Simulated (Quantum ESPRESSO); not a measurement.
Worked example: self-consistent single point of a (110) slab of SiS2 (cut from a parent of space group no. 72; 6 atoms in the cell) in Quantum ESPRESSO.

Method: PBE, GBRV 1.5 ultrasoft (PBE) pseudopotentials (plane waves; Quantum ESPRESSO 7.5).

The change in words: vacuum of 3 angstrom (first run: 14 Å). Reference geometry:
```
S2Si
1.0
    6.29870     0.00000     0.00000
  -10.17778     4.96251     0.00000
    0.00000     0.00000    17.12691
S Si
4 2
Direct
  0.00000   0.39631   0.59129
  0.00000   0.32748   0.40871
  0.00000   0.72464   0.52485
  0.00000   0.99914   0.47516
  0.50000   0.61189   0.50000
  0.50000   0.11189   0.50000
```

Reference input (self-consistent single point, DFT, PBE, plane waves, GBRV 1.5 ultrasoft (PBE) pseudopotentials): ecutwfc = 40 Ry; ecutrho = 200 Ry; occupations = smearing; smearing = fd; degauss = 0.000734986 Ry; mixing_mode = local-TF; potentials = {S: s_pbe_v1.4.uspp.F.UPF, Si: si_pbe_v1.uspp.F.UPF}; K_POINTS = automatic 4 4 1 0 0 0; conv_thr = 1e-11 Ry; mixing_beta = 0.3. This run's input differs from it in these lines:

```diff
@@ -26,8 +26,8 @@
 ATOMIC_POSITIONS {crystal}
-S     0.0000000000    0.3963090000    0.5912860000
-S     0.0000000000    0.3274750000    0.4087140000
-S     0.0000000000    0.7246430000    0.5248470000
-S     0.0000000000    0.9991420000    0.4751590000
-Si    0.5000000000    0.6118920000    0.5000030000
-Si    0.5000000000    0.1118920000    0.5000030000
+S     0.0000000000    0.3963090000    0.7551860000
+S     0.0000000000    0.3274750000    0.2448300000
+S     0.0000000000    0.7246425000    0.5694560000
+S     0.0000000000    0.9991415000    0.4305600000
+Si    0.5000000000    0.6118920000    0.5000080000
+Si    0.5000000000    0.1118920000    0.5000080000
 K_POINTS {automatic}
@@ -37,3 +37,3 @@
  -10.1777788164     4.9625053765     0.0000000000
-   0.0000000000     0.0000000000    17.1269060000
+   0.0000000000     0.0000000000     6.1268930000
```

Output (repeated stretches shortened):

```
     Self-consistent Calculation

     iteration #  1     ecut=    40.00 Ry     beta= 0.30

     Threshold (ethr) on eigenvalues was too large:
     Diagonalizing with lowered threshold

     total energy              =    -115.85555245 Ry
     estimated scf accuracy    <       0.24374441 Ry

     iteration #  2     ecut=    40.00 Ry     beta= 0.30

     total energy              =    -115.78960621 Ry
     estimated scf accuracy    <       0.15498148 Ry

     iteration #  3     ecut=    40.00 Ry     beta= 0.30

     total energy              =    -115.81544188 Ry
     estimated scf accuracy    <       0.00892238 Ry

   [... 14 blocks of this kind left out ...]

     iteration # 18     ecut=    40.00 Ry     beta= 0.30

     total energy              =    -115.81515617 Ry
     estimated scf accuracy    <          1.1E-11 Ry

     iteration # 19     ecut=    40.00 Ry     beta= 0.30
     End of self-consistent calculation

     the Fermi energy is     0.9781 ev

!    total energy              =    -115.81515617 Ry
     estimated scf accuracy    <          1.5E-12 Ry
     smearing contrib. (-TS)   =      -0.00000000 Ry
     internal energy E=F+TS    =    -115.81515617 Ry

     convergence has been achieved in  19 iterations

     Forces acting on atoms (cartesian axes, Ry/au):

     atom    1 type  1   force =    -0.05307961    0.02588263   -0.02008196
     atom    2 type  1   force =     0.05310800   -0.02589073    0.02008280
     atom    3 type  1   force =     0.01891746   -0.00922561    0.00830072
     atom    4 type  1   force =    -0.01892112    0.00922559   -0.00829516
     atom    5 type  2   force =    -0.00258543   -0.00526886   -0.00000295
     atom    6 type  2   force =     0.00256070    0.00527697   -0.00000344

     Total force =     0.094220     Total SCF correction =     0.000002

          total   stress  (Ry/bohr**3)                   (kbar)     P=       35.70
   0.00018968  -0.00001755   0.00005973           27.90       -2.58        8.79
  -0.00001755   0.00016221  -0.00002912           -2.58       23.86       -4.28
   0.00005973  -0.00002912   0.00037619            8.79       -4.28       55.34

   JOB DONE.
```

The run converged in 19 iterations. Against the reference run the free energy goes up by 144 meV/atom, the largest force goes from 0.621 to 1.604 eV/Å and the gap on the mesh goes from 3.384 to 3.083 eV.

The starting cell comes from a database of computed structures (which also holds hypothetical and non-ambient phases and stackings), without a prior relaxation at this level. The slab is cut from that crystal, and its faces are unrelaxed. Its lattice was rescaled by up to half a per cent. Spin polarisation is off, though cut faces can carry moments; a gap of a slab can lie between surface states. Forces in this geometry exceed 1 eV/Å.

Cost on one core of a shared machine: roughly 2 min.
